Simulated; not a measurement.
Share of the 300 K lattice thermal conductivity of MgO (rock salt, Fm-3m) carried by phonons below a frequency (relaxation-time populations, DFT at the PBE level; third-order constants from a 128-atom supercell out to 5.0 Å, harmonic mesh 8×8×8, k mesh 8×8×8, scattering mesh 21×21×21; their sum is 45 W/(m K)). These are populations in the relaxation-time approximation with three-phonon and isotope scattering only; the full solution with coherences gives 49 W/(m K) at 300 K. Unless called populations, κ holds the coherence term between modes besides the Boltzmann populations.

```
ν (THz)  share (%)
-------  ---------
1.5              6
2.9             19
4.3             27
5.7             38
7.1             51
8.5             64
9.9             77
11.3            87
12.7            93
14.1            98
15.5            99
16.9           100
18.3           100
19.7           100
```

Q: Below which frequency is half of the heat carried, and what fraction of the spectrum's width is that?

A: About 6.9 THz, which is 34 % of the highest frequency, 20.3 THz.
